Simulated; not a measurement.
# Energy of PbTe (space group No. 62) less that of rock-salt PbTe, by level of theory

No measured value is used here.

```
level (code)     value (meV/atom)
---------------  ----------------
r²SCAN                54
HSE06                 56
PBE0                  52
```

Density-functional levels without +SOC have no spin–orbit coupling. r²SCAN: the relaxation could not lower the start's symmetry, so the cell can be a saddle point above a distorted one. PBE0 is at the r²SCAN cells. HSE06 has the No. 62 phase at its r²SCAN cell, but rock salt relaxed under HSE06, so its two cells are not treated alike. r²SCAN has both phases at its own equilibrium cells, with the rock-salt reference relaxed in a cell of space group No. 62 rather than the cubic No. 225. The program's density-functional and Hartree–Fock values are scalar-relativistic unless marked +SOC, with PAW data made under PBE.

The program is a code for electronic structure.
